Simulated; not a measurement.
Take Au in the fcc (Cu type) structure (space group Fm-3m, No. 225; a = 4.1572 Å) as the base. Axes: x, y, z lie along the cube axes.

Level of theory: PBE/PAW, spin-orbit coupling left out.

Base values:

The band gap comes out as zero.

Now apply this change: a free-standing slab of 2 layers (2 atoms, 1 a layer) is cut normal to [111], with 15 Å of vacuum and the in-plane cell held at bulk.

**Question.** What happens to the band gap and excess energy per area of both faces?

**Answer.** The band gap is still zero; the excess energy per area of both faces (slab less bulk energy over the cell's area: twice a surface energy) comes out as 1.40 J/m² (uncertain by up to 0.04 J/m²).

Slab and bulk use different k-meshes, which limits the precision of the excess energy. Whether these cells are dynamically stable was not tested.
